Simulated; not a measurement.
A set of related cells and their work function (top / bottom face where they differ).

Cell A: a slab of Ru (hcp, P6₃/mmc) cut along (0001), 22 atoms, hexagonal cell of 5.44 Å (25.7 Å²), symmetry P3m1 within 0.02 Å, 11.0 Å thick under 16 Å of vacuum, in-plane vectors held at the crystal's; planes from bottom to top: Ru4 × 5 | O | H; added, foreign or displaced atoms, above the top plane: OH bound through O to 3 Ru at 2.21 Å; spin state with PBE: run without spin, k-point mesh 10×10×1.
```xyz
22
Lattice="5.4439 0.0000 0.0000 2.7219 4.7145 0.0000 0.0000 0.0000 26.8390" Properties=species:S:1:pos:R:3 pbc="T T T"
Ru     0.0235    -0.0008     8.0693
Ru     2.7487    -0.0008     8.0686
Ru     1.3863     2.3590     8.0686
Ru     4.1078     2.3571     8.0775
Ru     5.4706     1.5704    10.1348
Ru     2.7451     1.5704    10.1347
Ru     6.8297     3.9286    10.1337
Ru     4.1080     3.9307    10.1347
Ru     0.0178    -0.0042    12.2944
Ru     2.7541    -0.0043    12.2944
Ru     1.3860     2.3655    12.2944
Ru     4.1078     2.3571    12.2980
Ru     5.4632     1.5746    14.4516
Ru     2.7526     1.5746    14.4517
Ru     6.8298     3.9287    14.5030
Ru     4.1079     3.9222    14.4516
Ru     0.0550     0.0172    16.5340
Ru     2.7166     0.0174    16.5340
Ru     1.3861     2.3221    16.5340
Ru     4.1078     2.3571    16.5029
O      1.3866     0.7860    18.1188
H      1.3897     0.7878    19.0892
```

Cell B: a slab of Ru (hcp, P6₃/mmc) cut along (0001), 22 atoms, hexagonal cell of 5.44 Å (25.7 Å²), symmetry Cm within 0.02 Å, 10.7 Å thick under 16 Å of vacuum, in-plane vectors held at the crystal's; planes from bottom to top: Ru4 × 5 | O | H; added, foreign or displaced atoms, above the top plane: OH bound through O to 2 Ru at 2.15 Å; spin state with PBE: run without spin, k-point mesh 10×10×1.
```xyz
22
Lattice="5.4439 0.0000 0.0000 2.7219 4.7145 0.0000 0.0000 0.0000 27.0446" Properties=species:S:1:pos:R:3 pbc="T T T"
Ru     0.0278    -0.0503     8.0953
Ru     2.7452    -0.0503     8.0953
Ru     1.3863     2.3124     8.0945
Ru     4.1080     2.3176     8.1005
Ru     5.4679     1.5243    10.1621
Ru     2.7483     1.5243    10.1621
Ru     6.8301     3.8845    10.1591
Ru     4.1081     3.8854    10.1557
Ru     0.0219    -0.0475    12.3228
Ru     2.7509    -0.0475    12.3228
Ru     1.3862     2.3159    12.3112
Ru     4.1082     2.3134    12.3290
Ru     5.4646     1.5324    14.4862
Ru     2.7523     1.5318    14.4861
Ru     6.8308     3.9043    14.4977
Ru     4.1086     3.8897    14.4791
Ru     0.0708    -0.0205    16.5871
Ru     2.7005    -0.0201    16.5869
Ru     1.3858     2.3516    16.5132
Ru     4.1077     2.3033    16.5319
O      1.3857    -0.0144    18.2876
H      1.3855     0.8046    18.8189
```

Plane-wave PAW calculations with the program, its default PAW set, cutoff 420 eV, 500 eV for r2SCAN. The structures are at rest with PBE, within the held lattices; other levels are single points on them. Neutral cells; Fermi-Dirac smearing of at most 0.10 eV in the solids, energies taken to zero width. The lattices are those relaxed with PBE, so at other levels the solids can be strained, which adds to the spread. Larger cells are relaxed from a start prepared with the learned potential CHGNet till forces fall under 0.03 eV/Å, which some starts already meet. No structure search was made; lower ones may exist. The d electrons get no Hubbard U. No correction for cell size. The runs are scalar-relativistic, without spin-orbit coupling. A dispersion term ran beside these levels; it doesn't touch the electrons. Vacuum level less Fermi level; the slabs are metallic.

Question: What does r2SCAN give for the work function (top / bottom face where they differ) of each cell (eV)?

Answer: 
```
system       r2SCAN
------  -----------
A       3.35 / 4.99
B       4.41 / 4.98
```

With r2SCAN the top face's value of B exceeds that of A by 1.06 eV.

Question: And at the other levels?

Answer: 
```tsv
system	PBE
A	3.34 / 4.98
B	4.38 / 4.97
```

With PBE the top face's value of B exceeds that of A by 1.04 eV.
